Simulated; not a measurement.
## A computed series for VPbO3: magnetic orders

Consider VPbO3 (space group P4mm, No. 99; a = 3.798 Å, c = 5.028 Å; ferromagnetic).

Each order is relaxed in cell and atoms; arrows give the starting signs on the magnetic atoms.

Level of theory: PBE (PAW; 420 eV plane waves; no spin-orbit coupling).

Notes on the quantities. space group: of the atoms, moments ignored; gap character: in this cell's own zone, which can be folded.

| variant | band gap | space group | gap character | volume per atom |
|---|---|---|---|---|
| base | zero | P4mm (No. 99) | – | 14.50 Å³ |
| ↑↓ start, q = (0, 1/2, 0), 10 atoms | 0.36 eV | Pmm2 (No. 25) | direct at U | 14.52 Å³ |
| ↑↓ start, q = (1/2, 1/2, 1/2), 10 atoms | 0.51 eV | P4mm (No. 99) | indirect, P → Γ | 14.50 Å³ |
| non-magnetic | zero | P4mm (No. 99) | – | 13.95 Å³ |
| ↑↓ start, q = (1/2, 1/2, 0), 10 atoms | 0.47 eV | P4mm (No. 99) | indirect, M → Z | 14.49 Å³ |
| ↑↓ start, q = (0, 1/2, 1/2), 10 atoms | 0.24 eV | Pmm2 (No. 25) | direct at Z | 14.51 Å³ |

Other magnetic orders, which the real material may have, were not ruled out. Spin-orbit coupling, missing from the scalar runs, can matter with Pb. Whether these cells are dynamically stable was not tested. No Hubbard U is applied, and correlation can decide whether such a compound is a metal. A gap here joins edges of opposite spin (a spin-flip gap). Spin-polarised in the final run: ↑↓ start, q = (0, 1/2, 0), 10 atoms, base, ↑↓ start, q = (1/2, 1/2, 1/2), 10 atoms, ↑↓ start, q = (1/2, 1/2, 0), 10 atoms and ↑↓ start, q = (0, 1/2, 1/2), 10 atoms; the other runs are not. The zero or small gap of VPbO3 can change with the level of theory. Labels are those of the standard path for the cell's own space group.
